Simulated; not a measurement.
Take Al$_{2}$Cu (space group I4/mcm, No. 140) as the base.

```yaml
crystal:
  lattice:
    - [-3.02971, 3.02971, 2.43697]
    - [3.02971, -3.02971, 2.43697]
    - [3.02971, 3.02971, -2.43697]
  atoms:
    - { symbol: Al, position: [0.65828, 0.15828, 0.81655] }
    - { symbol: Al, position: [0.84172, 0.65828, 0.50000] }
    - { symbol: Al, position: [0.15828, 0.34172, 0.50000] }
    - { symbol: Al, position: [0.34172, 0.84172, 0.18345] }
    - { symbol: Cu, position: [0.25000, 0.25000, 0.00000] }
    - { symbol: Cu, position: [0.75000, 0.75000, 0.00000] }
```

Cartesian axes are those of the cell as printed.

Level of theory: PBE (PAW; 420 eV plane waves; scalar-relativistic without spin-orbit coupling), earlier PAW set.

Strains are applied to the cell and any free atomic positions relax; under biaxial strain the out-of-plane vector relaxes too.

One change was made to it. Results:

```tsv
quantity	base	after
energy relative to the base (free energy F)	0 meV/atom	+11 meV/atom
pressure (mean of the normal stresses, compression positive)	0.0 GPa	4.2 GPa
```

Problem. Name the change that was made.
A. uniaxial strain ε_yy = +3.96 %
B. tensor shear ε_xz = −1.42 %
C. biaxial strain −0.88 %, plane normal [001], relaxed out of plane
D. uniaxial strain ε_xx = −3.76 %
E. isotropic strain +0.99 %

Solution. D, uniaxial strain ε_xx = −3.76 %. For comparison, the pressure in the other runs: isotropic strain +0.99 % gives -2.8 GPa; tensor shear ε_xz = −1.42 % gives 0.0 GPa; uniaxial strain ε_yy = +3.96 % gives -3.5 GPa; biaxial strain −0.88 %, plane normal [001], relaxed out of plane gives 1.1 GPa.

A biaxial case was relaxed in a doubled cell and then solved in the primitive one. Without a gap, meshes like the base's 12×12×12 leave anisotropic stresses uncertain by several tenths of a GPa, and small strain energies with them. No phonon test of stability was made. All final runs are without spin polarisation.
